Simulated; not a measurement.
## A computed series for Fe2Si: pressure series

Consider Fe2Si (space group P-3m1, No. 164; ferromagnetic; a cell from a computed database, its experimental status unchecked).

```yaml
crystal:
  lattice:
    - [3.92622, 0.00000, 0.00000]
    - [-1.96311, 3.40021, 0.00000]
    - [0.00000, 0.00000, 4.83409]
  atoms:
    - { symbol: Fe, position: [0.33333, 0.66667, 0.67843] }
    - { symbol: Fe, position: [0.66667, 0.33333, 0.32157] }
    - { symbol: Fe, position: [0.00000, 0.00000, 0.50000] }
    - { symbol: Fe, position: [0.00000, 0.00000, 0.00000] }
    - { symbol: Si, position: [0.66667, 0.33333, 0.81951] }
    - { symbol: Si, position: [0.33333, 0.66667, 0.18049] }
```

Cell and atoms are relaxed at each pressure.

Computed with PBE (PAW, no spin-orbit coupling), earlier PAW set.

| pressure (GPa) | volume per atom (Å³/atom) |
|---|---|
| -2 | 10.850 |
| -1 | 10.802 |
| 0 | 10.756 |
| 0.9 | 10.715 |
| 2.1 | ? |
| 9 | 10.383 |
| 15 | 10.170 |
| 22.5 | 9.932 |
| 30 | 9.720 |

Q: Fit the third-order Birch–Murnaghan form P(V) = (3B₀/2)[(V₀/V)^(7/3) − (V₀/V)^(5/3)]·[1 + (3/4)(B₀′ − 4)((V₀/V)^(2/3) − 1)] (squares taken in P) to the rows shown and predict the withheld row.

A: Least squares on the printed values gives V₀ = 10.756 Å³/atom, B₀ = 236 GPa, B₀′ = 4.5; this predicts 10.663 Å³/atom, and the run gives 10.662 Å³/atom, in agreement.

Other magnetic orders, which the real material may have, were not ruled out. Load acts through the strain it causes; cell and atoms are relaxed under it. Stability against distortions was not tested. No other phases were tried under pressure.
